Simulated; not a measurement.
Consider the energy of the reaction between neutral defects in AlN (wurtzite, P6₃mc). Reaction: cell B + Al (fcc) → cell A. Negative: the products are lower in energy.

Cell A: a supercell of 72 sites of AlN (wurtzite, P6₃mc) with Fe off the lattice sites (3 N at 2.01 Å and 6 Al at 2.26–2.33 Å); spin state with PBE: net moment 2.0 μB a cell, k-point mesh 3×3×2.
```yaml
crystal:
  lattice:
    - [9.39063, 0.00000, 0.00000]
    - [-4.69532, 8.13253, 0.00000]
    - [0.00000, 0.00000, 10.03608]
  atoms:
    - { symbol: Al, position: [0.22173, 0.11012, 0.24903] }
    - { symbol: Al, position: [0.11011, 0.22172, 0.49688] }
    - { symbol: N, position: [0.22199, 0.11064, 0.43947] }
    - { symbol: N, position: [0.10968, 0.22151, 0.19325] }
    - { symbol: Al, position: [0.21735, 0.10136, 0.74060] }
    - { symbol: Al, position: [0.10499, 0.21916, 0.00557] }
    - { symbol: N, position: [0.21557, 0.09781, 0.93727] }
    - { symbol: N, position: [0.10831, 0.22082, 0.68699] }
    - { symbol: Al, position: [0.22173, 0.44494, 0.24903] }
    - { symbol: Al, position: [0.11024, 0.55643, 0.49555] }
    - { symbol: N, position: [0.22199, 0.44468, 0.43947] }
    - { symbol: N, position: [0.11072, 0.55595, 0.19016] }
    - { symbol: Al, position: [0.21735, 0.44932, 0.74060] }
    - { symbol: Al, position: [0.10953, 0.55713, 0.99940] }
    - { symbol: N, position: [0.21557, 0.45110, 0.93727] }
    - { symbol: N, position: [0.10849, 0.55818, 0.68488] }
    - { symbol: Al, position: [0.22276, 0.77805, 0.24823] }
    - { symbol: Al, position: [0.11024, 0.88715, 0.49555] }
    - { symbol: N, position: [0.22335, 0.77834, 0.43794] }
    - { symbol: N, position: [0.11072, 0.88810, 0.19016] }
    - { symbol: Al, position: [0.22191, 0.77762, 0.74851] }
    - { symbol: Al, position: [0.10953, 0.88573, 0.99940] }
    - { symbol: N, position: [0.22154, 0.77744, 0.93904] }
    - { symbol: N, position: [0.10849, 0.88365, 0.68488] }
    - { symbol: Al, position: [0.55654, 0.11013, 0.24987] }
    - { symbol: Al, position: [0.44495, 0.22172, 0.49688] }
    - { symbol: N, position: [0.55622, 0.11045, 0.43957] }
    - { symbol: N, position: [0.44516, 0.22151, 0.19325] }
    - { symbol: Al, position: [0.55565, 0.11102, 0.74956] }
    - { symbol: Al, position: [0.44751, 0.21916, 0.00557] }
    - { symbol: N, position: [0.55630, 0.11037, 0.94022] }
    - { symbol: N, position: [0.44585, 0.22082, 0.68699] }
    - { symbol: Al, position: [0.55654, 0.44494, 0.24903] }
    - { symbol: Al, position: [0.44495, 0.55656, 0.49688] }
    - { symbol: N, position: [0.55602, 0.44468, 0.43947] }
    - { symbol: N, position: [0.44516, 0.55699, 0.19325] }
    - { symbol: Al, position: [0.56531, 0.44932, 0.74060] }
    - { symbol: Al, position: [0.44751, 0.56168, 0.00557] }
    - { symbol: N, position: [0.56886, 0.45110, 0.93727] }
    - { symbol: N, position: [0.44585, 0.55836, 0.68699] }
    - { symbol: Al, position: [0.55654, 0.77974, 0.24987] }
    - { symbol: Al, position: [0.44456, 0.88895, 0.49955] }
    - { symbol: N, position: [0.55622, 0.77910, 0.43957] }
    - { symbol: N, position: [0.44452, 0.88893, 0.18915] }
    - { symbol: Al, position: [0.55565, 0.77796, 0.74956] }
    - { symbol: Al, position: [0.44357, 0.88845, 0.99844] }
    - { symbol: N, position: [0.55630, 0.77927, 0.94022] }
    - { symbol: N, position: [0.44428, 0.88881, 0.69022] }
    - { symbol: Al, position: [0.88693, 0.11013, 0.24987] }
    - { symbol: Al, position: [0.77772, 0.22211, 0.49955] }
    - { symbol: N, position: [0.88756, 0.11045, 0.43957] }
    - { symbol: N, position: [0.77774, 0.22214, 0.18915] }
    - { symbol: Al, position: [0.88871, 0.11102, 0.74956] }
    - { symbol: Al, position: [0.77821, 0.22309, 0.99844] }
    - { symbol: N, position: [0.88740, 0.11037, 0.94022] }
    - { symbol: N, position: [0.77786, 0.22238, 0.69022] }
    - { symbol: Al, position: [0.88862, 0.44390, 0.24823] }
    - { symbol: Al, position: [0.77952, 0.55643, 0.49555] }
    - { symbol: N, position: [0.88833, 0.44332, 0.43794] }
    - { symbol: N, position: [0.77857, 0.55595, 0.19016] }
    - { symbol: Al, position: [0.88904, 0.44475, 0.74851] }
    - { symbol: Al, position: [0.78093, 0.55713, 0.99940] }
    - { symbol: N, position: [0.88923, 0.44513, 0.93904] }
    - { symbol: N, position: [0.78302, 0.55818, 0.68488] }
    - { symbol: Al, position: [0.88862, 0.77805, 0.24823] }
    - { symbol: Al, position: [0.77772, 0.88895, 0.49955] }
    - { symbol: N, position: [0.88833, 0.77834, 0.43794] }
    - { symbol: N, position: [0.77774, 0.88893, 0.18915] }
    - { symbol: Al, position: [0.88904, 0.77762, 0.74851] }
    - { symbol: Al, position: [0.77821, 0.88845, 0.99844] }
    - { symbol: N, position: [0.88923, 0.77744, 0.93904] }
    - { symbol: N, position: [0.77786, 0.88881, 0.69022] }
    - { symbol: Fe, position: [0.33333, 0.33333, 0.87683] }
```

Cell B: a supercell of 72 sites of AlN (wurtzite, P6₃mc) with Fe on an Al site (4 N at 1.96–1.98 Å); an odd number of electrons; spin state with PBE: net moment 5.0 μB a cell, k-point mesh 3×3×2.
```yaml
crystal:
  lattice:
    - [9.39063, 0.00000, 0.00000]
    - [-4.69532, 8.13253, 0.00000]
    - [0.00000, 0.00000, 10.03608]
  atoms:
    - { symbol: Al, position: [0.22219, 0.11105, 0.24954] }
    - { symbol: Al, position: [0.11057, 0.22128, 0.49987] }
    - { symbol: N, position: [0.22215, 0.11096, 0.44037] }
    - { symbol: N, position: [0.11094, 0.22172, 0.19004] }
    - { symbol: Al, position: [0.22221, 0.11109, 0.74969] }
    - { symbol: Al, position: [0.11084, 0.22181, 0.99965] }
    - { symbol: N, position: [0.22217, 0.11101, 0.94026] }
    - { symbol: N, position: [0.11105, 0.22215, 0.69052] }
    - { symbol: Al, position: [0.22189, 0.44428, 0.24818] }
    - { symbol: Al, position: [0.11057, 0.55596, 0.49987] }
    - { symbol: N, position: [0.21527, 0.44097, 0.43818] }
    - { symbol: N, position: [0.11094, 0.55588, 0.19004] }
    - { symbol: Al, position: [0.22084, 0.44375, 0.75054] }
    - { symbol: Al, position: [0.11084, 0.55569, 0.99965] }
    - { symbol: N, position: [0.22144, 0.44405, 0.94107] }
    - { symbol: N, position: [0.11105, 0.55557, 0.69052] }
    - { symbol: Al, position: [0.22219, 0.77781, 0.24954] }
    - { symbol: Al, position: [0.11111, 0.88889, 0.49954] }
    - { symbol: N, position: [0.22215, 0.77785, 0.44037] }
    - { symbol: N, position: [0.11111, 0.88889, 0.19037] }
    - { symbol: Al, position: [0.22221, 0.77779, 0.74969] }
    - { symbol: Al, position: [0.11111, 0.88889, 0.99967] }
    - { symbol: N, position: [0.22217, 0.77783, 0.94026] }
    - { symbol: N, position: [0.11111, 0.88889, 0.69030] }
    - { symbol: Al, position: [0.55547, 0.11107, 0.24991] }
    - { symbol: Al, position: [0.44404, 0.22128, 0.49987] }
    - { symbol: N, position: [0.55538, 0.11102, 0.44055] }
    - { symbol: N, position: [0.44412, 0.22172, 0.19004] }
    - { symbol: Al, position: [0.55571, 0.11119, 0.74963] }
    - { symbol: Al, position: [0.44431, 0.22181, 0.99965] }
    - { symbol: N, position: [0.55567, 0.11117, 0.94025] }
    - { symbol: N, position: [0.44443, 0.22215, 0.69052] }
    - { symbol: Al, position: [0.55572, 0.44428, 0.24818] }
    - { symbol: Fe, position: [0.44444, 0.55556, 0.49993] }
    - { symbol: N, position: [0.55903, 0.44097, 0.43818] }
    - { symbol: N, position: [0.44444, 0.55556, 0.18964] }
    - { symbol: Al, position: [0.55625, 0.44375, 0.75054] }
    - { symbol: Al, position: [0.44444, 0.55556, 0.99857] }
    - { symbol: N, position: [0.55595, 0.44405, 0.94107] }
    - { symbol: N, position: [0.44444, 0.55556, 0.69679] }
    - { symbol: Al, position: [0.55572, 0.77811, 0.24818] }
    - { symbol: Al, position: [0.44404, 0.88943, 0.49987] }
    - { symbol: N, position: [0.55903, 0.78473, 0.43818] }
    - { symbol: N, position: [0.44412, 0.88906, 0.19004] }
    - { symbol: Al, position: [0.55625, 0.77916, 0.75054] }
    - { symbol: Al, position: [0.44431, 0.88916, 0.99965] }
    - { symbol: N, position: [0.55595, 0.77856, 0.94107] }
    - { symbol: N, position: [0.44443, 0.88895, 0.69052] }
    - { symbol: Al, position: [0.88893, 0.11107, 0.24991] }
    - { symbol: Al, position: [0.77778, 0.22222, 0.49943] }
    - { symbol: N, position: [0.88898, 0.11102, 0.44055] }
    - { symbol: N, position: [0.77778, 0.22222, 0.19061] }
    - { symbol: Al, position: [0.88881, 0.11119, 0.74963] }
    - { symbol: Al, position: [0.77778, 0.22222, 0.99981] }
    - { symbol: N, position: [0.88883, 0.11117, 0.94025] }
    - { symbol: N, position: [0.77778, 0.22222, 0.69031] }
    - { symbol: Al, position: [0.88893, 0.44453, 0.24991] }
    - { symbol: Al, position: [0.77872, 0.55596, 0.49987] }
    - { symbol: N, position: [0.88898, 0.44462, 0.44055] }
    - { symbol: N, position: [0.77828, 0.55588, 0.19004] }
    - { symbol: Al, position: [0.88881, 0.44429, 0.74963] }
    - { symbol: Al, position: [0.77819, 0.55569, 0.99965] }
    - { symbol: N, position: [0.88883, 0.44433, 0.94025] }
    - { symbol: N, position: [0.77785, 0.55557, 0.69052] }
    - { symbol: Al, position: [0.88895, 0.77781, 0.24954] }
    - { symbol: Al, position: [0.77872, 0.88943, 0.49987] }
    - { symbol: N, position: [0.88904, 0.77785, 0.44037] }
    - { symbol: N, position: [0.77828, 0.88906, 0.19004] }
    - { symbol: Al, position: [0.88891, 0.77779, 0.74969] }
    - { symbol: Al, position: [0.77819, 0.88916, 0.99965] }
    - { symbol: N, position: [0.88899, 0.77783, 0.94026] }
    - { symbol: N, position: [0.77785, 0.88895, 0.69052] }
```

Reference: Al (fcc, Fm-3m), 1 atom in the cell, k-point mesh 26×26×26 on the run's own vectors. Conventional cell: a = b = c = 4.0416 Å, α = β = γ = 90.00°.

All numbers come from an electronic-structure code, plane waves with PAW, the program's default PAW set, cutoff 420 eV. The structures are at rest with PBE, within the held lattices; other levels are single points on them. HSE06 runs on coarser k-point meshes, mended by the PBE difference between the two meshes. Some cells are metallic or hold partly filled levels, where a hybrid on a coarse mesh is less sure. Neutral cells; Fermi-Dirac smearing of at most 0.10 eV in the solids, energies taken to zero width. The lattices are those relaxed with PBE, so at other levels the solids can be strained, which adds to the spread. Larger cells are relaxed from a start prepared with the learned potential CHGNet, on a coarser mesh till forces fall under 0.03 eV/Å, which some starts already meet. A dispersion term (D3(BJ), or D4 for r2SCAN) was computed beside these levels and is taken off wherever the name lacks it. No zero-point or thermal terms. The structures are the rest points that the relaxations reached, not proven lowest. No Hubbard U is applied. No search over spin orders was made beyond those shown. No correction for cell size. Cell A has symmetry P3m1 within 0.02 Å and got no random move, so less symmetric positions, which may lie lower, weren't tried. Cell B has symmetry P3m1 within 0.02 Å and got no random move, so less symmetric positions, which may lie lower, weren't tried.

### Question
Predict the value from PBE.

### Answer
2.68 eV, for cell B + Al (fcc) → cell A.

### Question
How does the value move with the functional?

### Answer
```csv
Method,value (eV),less PBE
HSE06,3.41,0.73
```

The levels shown span 0.73 eV, from PBE (2.68) to HSE06 (3.41).
